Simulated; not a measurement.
Lattice thermal conductivity of CaO (rock salt, Fm-3m) at 300 K from the phonon Boltzmann equation with three-phonon and isotope scattering (plane waves, PAW). Reference run: PBEsol, third-order constants from a 128-atom supercell out to 5.0 Å, harmonic mesh 8×8×8, k mesh 8×8×8, scattering mesh 19×19×19. Unless called populations, κ holds the coherence term between modes besides the Boltzmann populations.

```csv
run,highest ν (THz),κ (W/m/K)
"PBEsol, reference",16.50,26
LDA,17.03,[?]
r2SCAN,16.94,29
```

Q: Some entries are withheld; supply them.

A: 
- LDA, κ (W/m/K): 33

The PAW data sets were generated under PBE and serve the other functionals too.

The program is an electronic-structure code.
